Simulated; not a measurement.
**Response to strain in BP**

Base system: BP in the zinc blende structure (space group F-43m, No. 216).

```
CELL_PARAMETERS angstrom
      0.00000     2.26010     2.26010
      2.26010     0.00000     2.26010
      2.26010     2.26010     0.00000
ATOMIC_POSITIONS crystal
  B  0.00000 0.00000 0.00000
  P  0.25000 0.25000 0.25000
```

Cartesian axes are those of the cell as printed.

Strains are applied to the cell and any free atomic positions relax.

Method: Kohn–Sham DFT with the PBEsol functional, run with PAW and 420 eV plane waves, no spin-orbit coupling.

Notes on the quantities. energy relative to the base: free energy F.

| change | band gap | energy relative to the base | smallest direct gap | gap character |
|---|---|---|---|---|
| base | 1.11 eV | 0 meV/atom | 3.38 eV | – |
| tensor shear ε_xy = +0.86 % | 1.00 eV | +2.0 meV/atom | 3.16 eV | indirect, Γ → Γ–X (89 % along) |
| tensor shear ε_xy = +0.29 % | 1.10 eV | +0.2 meV/atom | 3.31 eV | indirect, Γ → Γ–X (89 % along) |
| tensor shear ε_xy = +2.00 % | 0.71 eV | +11 meV/atom | 2.86 eV | indirect, Γ → X |
| tensor shear ε_xy = +1.71 % | 0.80 eV | +7.9 meV/atom | 2.94 eV | indirect, Γ → X |
| tensor shear ε_xy = +1.43 % | 0.88 eV | +5.5 meV/atom | 3.01 eV | indirect, Γ → X |
| tensor shear ε_xy = +1.14 % | 0.94 eV | +3.5 meV/atom | 3.09 eV | indirect, Γ → Γ–X (89 % along) |
| tensor shear ε_xy = +0.57 % | 1.06 eV | +0.9 meV/atom | 3.23 eV | indirect, Γ → Γ–X (89 % along) |

Stability against distortions was not tested. k-point labels follow each cell's own Brillouin zone.
